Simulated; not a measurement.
Take AlSb in the zinc blende structure (space group F-43m, No. 216; a = 6.177 Å) as the base. Axes: x, y, z lie along the cube axes.

All numbers come from r2SCAN, PAW, 500 eV (spin-orbit coupling left out).

It is then changed as follows: the cell is stretched by 1.82 % along y with no lateral relaxation, atoms relaxed at fixed cell.

Task: What does the calculation give for the energy relative to the base after the change?

Result: The energy grows by 2.6 meV/atom.

Task: Estimate the effect on the stress.

Result: The stress (xx, yy, zz, yz, xz, xy; compression positive) is (-0.68, -1.53, -0.68, 0.00, 0.00, 0.00) GPa.

The cells carry an imposed strain or load. Stability against distortions was not tested.
